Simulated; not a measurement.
For SnSe (Fm-3m, No. 225; start mp-2693; another space group than a measured phase of this formula), LDA (PAW) gives:

```
Item                       Result
-------------------  ------------
lattice parameter a       5.897 Å
cohesive energy      4.18 eV/atom
```

Task: What does PBE (PAW) give for the same quantities?

Result: 
- lattice constant a: 6.061 Å (increases by 2.8 %)
- cohesive energy: 3.33 eV/atom (falls by 0.85 eV/atom)

Changes are worked out from the printed values.

Unless a cell is named, each level is at its own relaxed cell (LDA 25.63, PBE 27.83 Å³/atom).

Levels without +SOC leave out spin–orbit coupling, which shifts energies and cells of such heavy elements.

Caveats: the relaxation could not lower the start's symmetry, so the cell can be a saddle point above a distorted one (LDA, PBE). The program's density-functional and Hartree–Fock values are scalar-relativistic unless marked +SOC, with PAW data made under PBE.

A start named mp-… is a Materials Project structure, which can be a computed phase never made.
